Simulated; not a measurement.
Starting structure for the (110) surface of zinc-blende AlSb in its 1x1 cell (cut with top plane Al + Sb, bottom plane Al + Sb), outermost plane spacing 2.20 Å in the ideal cut.

```xyz
12
Lattice="4.4017 0.0000 0.0000 0.0000 6.2249 0.0000 0.0000 0.0000 27.5000" Properties=species:S:1:pos:R:3 pbc="T T T"
Al     2.2008     3.1124     8.2479
Sb     0.0000     4.6687     8.2479
Al     0.0000     0.0000    10.4488
Sb     2.2008     1.5562    10.4488
Al     2.2008     3.1124    12.6496
Sb     0.0000     4.6687    12.6496
Al     0.0000     0.0000    14.8504
Sb     2.2008     1.5562    14.8504
Al     2.2008     3.1124    17.0512
Sb     0.0000     4.6687    17.0512
Al     0.0000     0.0000    19.2521
Sb     2.2008     1.5562    19.2521
```

Calculation: PBE (plane waves to 420 eV, PAW).

Slab: 12 atoms, Al6Sb6, 11.0 Å thick at the start; k 6x4x1, smearing 0.025 eV, dipole-corrected; all atoms relaxed; symmetry of the start imposed; no spin, no spin-orbit, no U.

Task: Which atoms move most when this structure relaxes, how far, and what energy is gained?

Result: the energy falls by 1.33 eV. Moves over a fifth of the largest (Å, atoms counted from 1):

```csv
atom,Δx,Δy,Δz
Al1,0.00,0.38,0.58
Al11,0.00,0.38,-0.58
Sb2,0.00,0.09,-0.27
Sb12,0.00,0.09,0.27
Al3,0.00,-0.14,-0.11
Al9,0.00,-0.14,0.11
Sb4,0.00,-0.14,0.05
Sb10,0.00,-0.13,-0.05
```

Path of the relaxation:

```csv
step,E − E_final (eV)
1,1.334
2,0.605
3,0.190
4,0.022
5,0.001
6,0.000
```
